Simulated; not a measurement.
Nb: response to strain

The parent structure is Nb in the bcc (W type) structure (space group Im-3m, No. 229; relaxed with 0.1 eV smearing).

```xyz
1
Lattice="-1.6557 1.6557 1.6557 1.6557 -1.6557 1.6557 1.6557 1.6557 -1.6557" Properties=species:S:1:pos:R:3 pbc="T T T"
Nb     0.0000     0.0000     0.0000
```

Cartesian axes are those of the cell as printed.

Strains are applied to the cell and any free atomic positions relax.

Calculations: PBE (PAW; 420 eV plane waves; without spin-orbit coupling).

Candidates:
(a) isotropic strain −4.91 %
(b) isotropic strain +5.56 %
(c) tensor shear ε_yz = −2.14 %
(d) isotropic strain −5.10 %

Notes on the quantities. energy relative to the base: free energy F.

Task: Order them by energy relative to the base, highest first.

Result: (d) isotropic strain −5.10 % (+0.257 eV/atom), (a) isotropic strain −4.91 % (+0.237 eV/atom), (b) isotropic strain +5.56 % (+0.229 eV/atom), (c) tensor shear ε_yz = −2.14 % (+1.6 meV/atom)

No phonon test of stability was made. All final runs are without spin polarisation.
